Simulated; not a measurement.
A 65-atom cell of Al interstitial in rock-salt TiC, charge 0, off equilibrium (a step of a relaxation). The numbers are results of PBE, PAW (plane waves to 420 eV), not measurements. 4×4×4 shifted k-points, no spin polarisation. The relaxation began from host sites. No random moves were made, so the site's symmetry is held. Other starts of this defect can end lower.

```
65
Lattice="8.666 0.000 0.000 0.000 8.666 0.000 0.000 0.000 8.666" Properties=species:S:1:pos:R:3 pbc="T T T"
Ti    -0.202    -0.202    -0.202
Ti    -0.202     2.369     2.369
Ti     2.369    -0.202     2.369
Ti     2.369     2.369    -0.202
C     -0.001    -0.001     2.168
C     -0.001     2.168    -0.001
C      2.168    -0.001    -0.001
C      2.168     2.168     2.168
Ti    -0.002    -0.002     4.326
Ti    -0.002     2.168     6.507
Ti     2.168    -0.002     6.507
Ti     2.168     2.168     4.326
C     -0.027    -0.027     6.450
C     -0.027     2.193     4.383
C      2.193    -0.027     4.383
C      2.193     2.193     6.450
Ti    -0.002     4.326    -0.002
Ti    -0.002     6.507     2.168
Ti     2.168     4.326     2.168
Ti     2.168     6.507    -0.002
C     -0.027     4.383     2.193
C     -0.027     6.450    -0.027
C      2.193     4.383    -0.027
C      2.193     6.450     2.193
Ti    -0.016     4.378     4.378
Ti    -0.016     6.455     6.455
Ti     2.183     4.378     6.455
Ti     2.183     6.455     4.378
C      0.008     4.323     6.510
C      0.008     6.510     4.323
C      2.159     4.323     4.323
C      2.159     6.510     6.510
Ti     4.326    -0.002    -0.002
Ti     4.326     2.168     2.168
Ti     6.507    -0.002     2.168
Ti     6.507     2.168    -0.002
C      4.383    -0.027     2.193
C      4.383     2.193    -0.027
C      6.450    -0.027    -0.027
C      6.450     2.193     2.193
Ti     4.378    -0.016     4.378
Ti     4.378     2.183     6.455
Ti     6.455    -0.016     6.455
Ti     6.455     2.183     4.378
C      4.323     0.008     6.510
C      4.323     2.159     4.323
C      6.510     0.008     4.323
C      6.510     2.159     6.510
Ti     4.378     4.378    -0.016
Ti     4.378     6.455     2.183
Ti     6.455     4.378     2.183
Ti     6.455     6.455    -0.016
C      4.323     4.323     2.159
C      4.323     6.510     0.008
C      6.510     4.323     0.008
C      6.510     6.510     2.159
Ti     4.324     4.324     4.324
Ti     4.324     6.508     6.508
Ti     6.508     4.324     6.508
Ti     6.508     6.508     4.324
C      4.351     4.351     6.482
C      4.351     6.482     4.351
C      6.482     4.351     4.351
C      6.482     6.482     6.482
Al     1.083     1.083     1.083
```

Q: Which atoms (counted from 1) feel the largest forces, and how much energy is released by the end of this relaxation?

A: 
| atom | Fx | Fy | Fz | size (eV/Å) |
|---|---|---|---|---|
| C8 | 0.45 | 0.45 | 0.45 | 0.77 |
| C7 | 0.45 | -0.45 | -0.45 | 0.77 |
| C6 | -0.45 | 0.45 | -0.45 | 0.77 |
| C5 | -0.45 | -0.45 | 0.45 | 0.77 |
Relaxation lowers the energy by 0.10 eV.
